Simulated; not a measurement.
Starting geometry of a relaxation of a model of amorphous C$_{96}$, as a machine-learned potential (CHGNet) and a short ab initio anneal left it, thermal displacements included (the thermostat lags, so the frame can be far hotter than the set 300 K). It is a model cell: composition and starting density were chosen by hand, and all elements were melted together.

```xyz
96
Lattice="9.1847 0.0000 0.0000 0.0000 9.1847 0.0000 0.0000 0.0000 9.1847" Properties=species:S:1:pos:R:3 pbc="T T T"
C      2.2608     7.5947     8.8395
C      4.0938     1.8345     3.7950
C      7.3577     6.2086     7.8101
C      5.6536     9.1388     1.6218
C      7.9982     4.6533     0.5900
C      7.3844     7.6492     5.1152
C      6.7327     2.6804     2.9536
C      7.8281     3.6131     2.8521
C      1.4673     8.6879     7.0298
C      8.8928     4.0120     3.9720
C      0.1054     7.5919     6.9680
C      9.0718     5.0386     6.3484
C      0.3480     8.2807     4.2242
C      6.6167     0.5819     8.9473
C      1.0320     6.2946     3.0901
C      0.0805     1.8044     2.0302
C      4.6661     0.6724     0.9350
C      4.3694     2.8837     3.0610
C      2.6586     0.5401     5.3626
C      0.7769     9.1022     3.2935
C      5.0894     7.4395     7.6501
C      1.8184     4.5923     8.8911
C      4.3793     4.7270     6.5583
C      0.3170     8.6385     8.0166
C      7.8928     0.7349     4.0212
C      8.7922     6.2378     7.1443
C      2.7246     8.3467     7.7243
C      3.3364     4.8404     1.6809
C      4.9738     6.7391     5.1309
C      0.9859     8.0172     0.0642
C      1.1504     1.4433     1.1627
C      5.1810     8.7801     3.7298
C      4.6405     5.3630     1.4897
C      3.3925     1.1226     0.9061
C      0.0439     6.6484     2.1609
C      3.3281     3.7467     2.6328
C      0.8740     3.5220     9.0641
C      6.0161     8.2473     2.7164
C      7.7629     7.8025     1.0564
C      7.4424     1.7681     5.2167
C      1.3004     4.6812     6.1061
C      3.9510     5.7479     5.6108
C      3.4474     3.8853     7.2985
C      8.7872     0.5387     7.4954
C      3.6718     8.5709     5.6849
C      4.5712     6.5642     0.5674
C      7.3190     4.8407     8.3718
C      1.2333     4.8554     3.6279
C      5.6228     3.3741     2.6458
C      2.8143     5.9661     4.8656
C      8.7417     3.5489     0.5336
C      5.8419     4.6411     1.8990
C      3.0202     7.1542     3.9654
C      1.9402     8.7464     2.6564
C      7.0670     7.4779     2.5050
C      6.9778     6.8441     9.1392
C      2.0951     4.5385     7.3788
C      0.5050     6.8916     4.2623
C      6.6403     1.5562     3.8495
C      7.3561     0.6728     7.7418
C      6.1059     2.7494     7.3587
C      6.8808     1.6292     6.7488
C      2.8628     2.1830     9.1404
C      6.1799     6.4943     6.8257
C      3.1374     6.6533     0.4523
C      5.4570     7.1037     8.9442
C      4.2029     7.8737     4.4271
C      8.0675     6.5084     4.4950
C      2.4483     5.3481     0.6936
C      6.5676     4.1441     7.4836
C      9.1707     7.6331     1.0206
C      1.5805     5.3134     4.9706
C      8.8397     2.2325     5.5714
C      8.2182     4.9561     5.0529
C      8.2304     8.6105     4.7862
C      7.8153     6.2532     3.0063
C      9.0458     0.9503     3.1123
C      6.1175     7.0588     5.5986
C      2.2564     7.3432     2.9391
C      5.3307     0.9510     4.0030
C      5.8172     5.0359     6.8438
C      1.8088     2.6352     4.1757
C      2.1147     3.7520     3.2380
C      5.1103     2.2475     8.2091
C      0.2410     1.4270     6.5697
C      5.3671     1.0673     8.9362
C      0.4882     3.0373     4.7741
C      2.8878     1.8001     4.5069
C      2.2389     0.4718     1.5322
C      8.5515     2.9337     1.7879
C      3.7860     2.8271     8.2640
C      6.8121     8.9350     0.9116
C      3.9386     8.1312     6.9438
C      1.3946     0.6423     6.0423
C      1.5705     2.3960     0.2363
C      7.3050     4.9139     2.1292
```

The numbers are results of PBE, scalar-relativistic without spin-orbit coupling (plane waves to 420 eV, PAW), not measurements. Sampling: one k-point at (1/4, 1/4, 1/4); Fermi-Dirac width 0.05 eV; no spin polarisation. One k-point is coarse where levels lie close to the Fermi energy, as here: forces can move by some tenths of an eV/Å on a denser mesh. The cell may change its shape at fixed volume.

Cut-offs for bonds: C-C 1.78 Å.

**Question.** What does the relaxation do?

**Answer.** The energy falls by 225 meV/atom in 12 steps, and the largest force component goes from 7.47 to 0.024 eV/Å. Self-consistency was reached. Stress components of up to 7.0 GPa stay. Mean coordination at one set of cut-offs (metal atoms count anions alone where O, N, F or Cl are present): C 3.17 to 3.15.

**Question.** How do the atoms move (Å, apart from the cell's own change and a common shift)?

**Answer.** 
```csv
atom,dx,dy,dz
C40,0.12,0.42,0.37
C7,0.03,0.21,0.33
C60,0.18,0.33,-0.02
C62,0.13,0.34,0.10
C94,0.18,-0.18,0.27
C2,0.09,0.07,0.33
C59,0.14,0.14,0.26
C27,-0.03,-0.31,0.10
C75,-0.19,0.02,-0.27
C58,-0.24,-0.03,-0.21
C76,-0.06,-0.02,-0.30
C68,0.03,-0.22,-0.21
C92,0.09,0.11,-0.25
C12,-0.01,0.24,-0.15
C56,-0.16,0.21,-0.09
C85,0.15,-0.23,-0.05
C71,-0.12,-0.24,-0.01
C11,0.21,-0.05,0.17
C35,-0.12,-0.19,-0.15
C6,0.01,-0.18,-0.20
C55,-0.09,-0.07,-0.23
C28,0.08,-0.23,-0.05
C72,0.22,-0.13,-0.03
C26,-0.09,0.22,-0.08
C9,0.03,-0.21,0.11
C14,0.11,0.11,-0.18
C70,-0.14,0.13,0.13
C13,-0.19,-0.08,-0.09
C30,-0.15,-0.17,0.04
C22,-0.20,0.03,-0.09
C87,0.03,-0.21,-0.08
C39,-0.19,-0.04,-0.10
C3,0.03,0.21,0.02
C47,-0.01,0.19,0.10
C65,-0.07,-0.19,-0.05
C19,0.06,0.02,0.20
C41,-0.02,0.15,0.14
C1,-0.01,-0.13,0.16
C81,-0.18,0.08,0.06
C88,0.01,-0.14,0.14
C74,0.18,0.05,-0.05
C46,-0.11,-0.14,0.06
C49,-0.02,0.06,0.18
C86,0.07,0.17,-0.06
C4,0.08,-0.03,-0.16
C69,0.05,-0.17,-0.03
C25,-0.05,-0.04,-0.16
C83,-0.04,-0.14,0.10
C73,0.13,-0.11,0.05
C18,-0.03,0.08,0.15
C93,-0.06,-0.12,0.11
C51,0.06,0.10,0.13
C15,0.01,-0.08,-0.15
C80,0.04,0.06,0.16
C54,-0.07,-0.03,-0.15
C52,-0.05,-0.03,0.16
C43,-0.04,0.16,0.03
C17,0.08,0.02,-0.14
C53,0.08,-0.08,-0.10
C34,-0.01,-0.09,-0.12
C23,-0.06,0.13,-0.02
C42,0.08,0.11,-0.03
C10,0.13,0.03,0.05
C61,-0.02,0.11,0.08
C50,0.11,0.01,-0.08
C33,0.06,-0.12,-0.03
C38,-0.06,0.05,-0.11
C24,0.07,0.02,0.11
C84,-0.06,0.11,-0.04
C78,0.11,-0.04,-0.06
C5,-0.12,0.04,0.00
C8,0.10,0.06,-0.01
C37,-0.06,-0.06,0.09
C82,0.04,-0.03,0.11
C91,-0.03,0.11,-0.04
C48,-0.08,-0.08,-0.03
C96,-0.04,-0.04,-0.10
C16,-0.02,-0.10,-0.05
C44,0.06,0.08,0.05
C29,0.01,0.08,-0.07
C66,-0.09,-0.04,0.02
C79,-0.04,-0.06,-0.07
C77,-0.07,-0.06,-0.05
C45,0.01,0.08,0.06
C36,-0.07,-0.06,0.03
C63,0.08,-0.04,-0.04
C67,0.02,0.08,0.03
C64,-0.01,0.02,0.08
C21,-0.03,-0.07,-0.03
C89,0.00,0.07,0.01
C32,0.02,0.05,0.04
C90,0.06,-0.04,-0.01
C20,-0.02,-0.04,-0.05
C31,0.04,-0.01,0.05
C57,-0.04,0.05,0.02
C95,0.01,-0.05,-0.01
```
